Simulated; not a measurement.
Surface: Si(100) 2x1 dimer surface, one row of 4 dimers, 5 layers, bottom layer H-capped and fixed, every top atom capped by H; cell 7.7 x 15.3 Å; two neighbouring H replaced by SH; about 7 Å thick over its heavy atoms, 24 atoms held; the lower dihydride is canted and the layers over it are shifted sideways by a few tenths of an Å, alike in all states. Calculation: PBE-D3(BJ) (plane waves to 420 eV, PAW). Sampling: 2x1x1 k points. The slab states were run without spin polarisation. Slab thickness, cell and mesh are as stated and are not converged limits. No zero-point or entropy terms are included.

Step: H2S attacks the fragment of TMA (twice exchanged) and alkane forms, starting from the surface left by an earlier step (the surface fragment of TMA exchanges a second ligand with a neighbouring S-H group), after CH4 has left. Start, atoms near the reaction:

| atom | x (Å) | y (Å) | z (Å) |
|---|---|---|---|
| H(30) | 8.874 | 4.399 | 9.004 |
| H(31) | 4.541 | 4.396 | 9.005 |
| S(62) | 4.739 | 8.550 | 9.670 |
| S(64) | 8.698 | 8.521 | 9.675 |
| Al(a0) | 6.710 | 7.526 | 9.971 |
| C(a9) | 6.700 | 5.600 | 10.321 |
| H(a10) | 5.798 | 5.316 | 10.882 |
| H(a11) | 6.707 | 5.006 | 9.399 |
| H(a12) | 7.590 | 5.310 | 10.898 |
| S(c0) | 6.742 | 8.430 | 12.370 |
| H(c1) | 5.945 | 7.472 | 12.903 |
| H(c2) | 7.869 | 7.766 | 12.725 |

An image on its path:

| atom | x (Å) | y (Å) | z (Å) |
|---|---|---|---|
| H(30) | 8.853 | 4.400 | 9.000 |
| H(31) | 4.563 | 4.402 | 9.001 |
| S(62) | 4.623 | 8.488 | 9.689 |
| S(64) | 8.788 | 8.479 | 9.684 |
| Al(a0) | 6.705 | 8.130 | 10.306 |
| C(a9) | 6.709 | 5.630 | 10.502 |
| H(a10) | 5.835 | 5.016 | 10.730 |
| H(a11) | 6.669 | 5.861 | 9.425 |
| H(a12) | 7.656 | 5.129 | 10.707 |
| S(c0) | 6.649 | 8.367 | 12.532 |
| H(c1) | 6.635 | 6.439 | 11.280 |
| H(c2) | 7.960 | 8.033 | 12.624 |

Question: Which atoms feel the largest forces, and does the image come before the top or after it?

Answer: 
```
atom       Fx     Fy  Fz (eV/Å)
------  -----  -----  ---------
H(c1)    0.01  -0.30      -0.36
Al(a0)  -0.01   0.33       0.20
S(c0)    0.03   0.34       0.02
```
The image lies after the top, -0.33 eV over the start.

Here TMA is trimethylaluminium monomer, Al(CH3)3.
